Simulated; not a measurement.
Subject: the surface energy of the Cu(100) slab, the mean of its two faces. Reaction: 48 Cu (fcc) → cell A.

Cell A: a slab of Cu (fcc, Fm-3m) cut along (100), 48 atoms, rectangular cell of 7.26 × 3.63 Å (26.4 Å²), symmetry P4/nmm within 0.02 Å, 19.9 Å thick under 16 Å of vacuum, in-plane vectors held at the crystal's; planes from bottom to top: Cu4 × 12; all atoms within 0.5 Å of the crystal's sites, so no reconstruction; spin state with PBE: run without spin, k-point mesh 5×10×1.
```
Cu
1.0
    7.25970     0.00000     0.00000
    0.00000     3.62985     0.00000
    0.00000     0.00000    35.96417
Cu
48
Direct
  0.00000   0.00000   0.22319
  0.25000   0.50000   0.22319
  0.50000   0.00000   0.22319
  0.75000   0.50000   0.22319
  0.25000   0.00000   0.27216
  0.50000   0.50000   0.27216
  0.75000   0.00000   0.27216
  0.00000   0.50000   0.27216
  0.00000   0.00000   0.32296
  0.25000   0.50000   0.32296
  0.50000   0.00000   0.32296
  0.75000   0.50000   0.32296
  0.25000   0.00000   0.37357
  0.50000   0.50000   0.37357
  0.75000   0.00000   0.37357
  0.00000   0.50000   0.37357
  0.00000   0.00000   0.42419
  0.25000   0.50000   0.42419
  0.50000   0.00000   0.42419
  0.75000   0.50000   0.42419
  0.25000   0.00000   0.47479
  0.50000   0.50000   0.47479
  0.75000   0.00000   0.47479
  0.00000   0.50000   0.47479
  0.00000   0.00000   0.52521
  0.25000   0.50000   0.52521
  0.50000   0.00000   0.52521
  0.75000   0.50000   0.52521
  0.25000   0.00000   0.57581
  0.50000   0.50000   0.57581
  0.75000   0.00000   0.57581
  0.00000   0.50000   0.57581
  0.00000   0.00000   0.62643
  0.25000   0.50000   0.62643
  0.50000   0.00000   0.62643
  0.75000   0.50000   0.62643
  0.25000   0.00000   0.67704
  0.50000   0.50000   0.67704
  0.75000   0.00000   0.67704
  0.00000   0.50000   0.67704
  0.00000   0.00000   0.72784
  0.25000   0.50000   0.72784
  0.50000   0.00000   0.72784
  0.75000   0.50000   0.72784
  0.25000   0.00000   0.77681
  0.50000   0.50000   0.77681
  0.75000   0.00000   0.77681
  0.00000   0.50000   0.77681
```

Reference: Cu (fcc, Fm-3m), 4 atoms in the cell, the relaxed perfect crystal repeated, atoms not moved again; spin state with PBE: run without spin, k-point mesh 5×10×20 on the run's own vectors.

Plane-wave PAW calculations with the program, its default PAW set, cutoff 420 eV, 500 eV for r2SCAN. The structures are at rest with PBE, within the held lattices; other levels are single points on them. Neutral cells; Fermi-Dirac smearing of at most 0.10 eV in the solids, energies taken to zero width. The lattices are those relaxed with PBE, so at other levels the solids can be strained, which adds to the spread. Larger cells are relaxed from a start prepared with the learned potential CHGNet, on a coarser mesh till forces fall under 0.03 eV/Å, which some starts already meet. A dispersion term (D3(BJ), or D4 for r2SCAN) was computed beside these levels and is taken off wherever the name lacks it. The PAW files were made for PBE and serve at the other functionals too. Space groups of crystals are read within 0.01 Å. No zero-point or thermal terms. The structures are the rest points that the relaxations reached, not proven lowest. No correction for cell size.

What value does r2SCAN give?

1.77 J/m², for 48 Cu (fcc) → cell A.

List the value at the remaining levels and say how far they part.


```csv
Method,value (J/m²),less r2SCAN
PBE,1.50,-0.27
```

The levels shown span 0.27 J/m², from PBE (1.50) to r2SCAN (1.77).
